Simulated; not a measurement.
Consider a 24-atom supercell of MgS in the rock salt structure (space group Fm-3m, No. 225; a = 5.1820 Å) at its relaxed geometry.

The values are results of PBEsol, no spin-orbit coupling, not measurements.

One neutral defect a cell, atoms relaxed at fixed cell.

One change was made to it. Results:

```json
[
 {"quantity": "gap of the supercell", "base": "2.73 eV", "after": "zero"},
 {"quantity": "pressure", "base": "0.0 GPa", "after": "1.5 GPa"},
 {"quantity": "largest displacement of a host atom from its site in the perfect cell", "base": "–", "after": "0.07 Å"},
 {"quantity": "total moment of the cell", "base": "–", "after": "0.6 μB"}
]
```

### Question
Which of these changes matches the shifts?
(A) Si on a S site
(B) Mg vacancy, symmetric start
(C) Li interstitial (started 2.24 Å from the nearest host atom)

### Answer
A, Si on a S site. For comparison, the pressure in the other runs: Mg vacancy, symmetric start gives -0.7 GPa; Li interstitial (started 2.24 Å from the nearest host atom) gives 3.0 GPa.

The magnetic state is the one reached from the starting moments; the real material's order can differ, and small cells can't hold many antiferromagnetic ones. In so small a cell the defect repeats every few ångströms: this is an ordered compound, not a dilute defect. The mesh was chosen for an insulator and is coarse for the gapless case. Defects with a symmetric start kept the site's symmetry and may sit on a saddle; the others started slightly shaken. Seeded moments were not kept for Mg vacancy and Li interstitial (started 2.24 Å from the nearest host atom).
